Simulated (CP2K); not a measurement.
## A short convergence ladder for WS2 (P6_3/mmc, 6 atoms in the cell)

```
WS2
1.0
    3.14055     0.00000     0.00000
   -1.57028     2.71980     0.00000
    0.00000     0.00000    12.28304
W S
2 4
Direct
  0.33333   0.66667   0.25000
  0.66667   0.33333   0.75000
  0.33333   0.66667   0.87800
  0.66667   0.33333   0.37800
  0.66667   0.33333   0.12200
  0.33333   0.66667   0.62200
```

Base method: PBE, GPW, DZVP-MOLOPT-SR-GTH basis, GTH-PBE potentials (GTH_POTENTIALS) (CP2K 2026.2).

Base settings: CUTOFF = 500 Ry; REL_CUTOFF = 60 Ry; SMEAR/METHOD = FERMI_DIRAC; ELECTRONIC_TEMPERATURE = 580.23 K; KPOINTS/SCHEME = MONKHORST-PACK 4 4 1; GAMMA_CENTERED = T; XC_FUNCTIONAL = PBE; W/BASIS_SET = DZVP-MOLOPT-SR-GTH-q14; W/POTENTIAL = GTH-PBE-q14; S/BASIS_SET = DZVP-MOLOPT-SR-GTH-q6.

Core times come from one kind of shared machine, to one figure; runs under 30 s give none.

**The size of the supercell around a displaced atom**

On WS2 (P6_3/mmc, 6 atoms in the cell), and larger cells.

Steps: 1 x 1 x 1 supercell, one W atom moved by 0.02 angstrom along z; 2 x 1 x 1 supercell, one W atom moved by 0.02 angstrom along z; and so on, with the mesh thinned in proportion.

Only quantities that move along the ladder and can be compared are tabulated.

```tsv
atoms	largest change of a force by the displacement (eV/Å)	core time / last (rough)
6	0.6760	0.4
12	0.6251	0.7
24	0.5997	1
```

Smallest size that holds the largest change of a force by the displacement within 0.005 eV/Å: not settled: the last two steps still differ by 0.025 eV/Å, over half the tolerance, so the ladder does not show it.

On the base run: the starting cell has typed, rounded lattice constants, without a prior relaxation at this level. Its lattice was rescaled by up to half a per cent. Spin polarisation is off. Values carry the incompleteness of an atom-centred basis. In the base run, with a pressure of about 4 GPa the cell is away from its equilibrium volume at this level.

Geometry of the run shown, against that cell: 2 x 2 x 1 supercell, one W atom moved by 0.02 angstrom along z.
